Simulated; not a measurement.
```xyz
21
Lattice="18.5000 0.0000 0.0000 0.0000 18.5000 0.0000 0.0000 0.0000 5.4845" Properties=species:S:1:pos:R:3 pbc="T T T"
Si     6.5357     9.2500     2.7423
Si     7.8950     7.8950     1.3793
Si     7.8950    10.6050     4.1053
Si     9.2500     6.5357     2.7423
Si     9.2500     9.2500     0.0000
Si     9.2500    11.9643     2.7423
Si    10.6050     7.8950     4.1053
Si    10.6050    10.6050     1.3793
Si    11.9643     9.2500     2.7423
H      5.6522     8.3904     3.5960
H      5.6522    10.1096     1.8885
H      7.0298     7.0298     0.5067
H      7.0298    11.4702     4.9778
H      8.3904     5.6522     3.5960
H     10.1096     5.6522     1.8885
H      8.3904    12.8478     1.8885
H     10.1096    12.8478     3.5960
H     11.4702     7.0298     4.9778
H     11.4702    11.4702     0.5067
H     12.8478     8.3904     1.8885
H     12.8478    10.1096     3.5960
```

Calculation: PBE (plane waves to 420 eV, PAW). Mesh 1×1×6. No spin polarisation. Isolated but for its images some 11 Å away. An idealised model, cut from the bulk lattice. It keeps the symmetry and period of its start, so it need not be a minimum against all distortions.

### Question
Tabulate the two highest filled and two lowest empty levels along the axis, from the valence top.

### Answer
```tsv
k (2π/c)	v2 (eV)	v1 (eV)	c1 (eV)	c2 (eV)
0.000	0.00	0.00	3.94	4.17
0.042	0.00	0.00	3.95	4.17
0.083	-0.01	-0.01	3.98	4.18
0.125	-0.02	-0.02	4.03	4.20
0.167	-0.03	-0.03	4.09	4.24
0.208	-0.04	-0.04	4.16	4.29
0.250	-0.06	-0.06	4.23	4.38
0.292	-0.07	-0.07	4.30	4.42
0.333	-0.07	-0.07	4.35	4.46
0.375	-0.07	-0.07	4.38	4.51
0.417	-0.08	-0.08	4.40	4.58
0.458	-0.08	-0.08	4.41	4.66
0.500	-0.08	-0.08	4.41	4.72
```
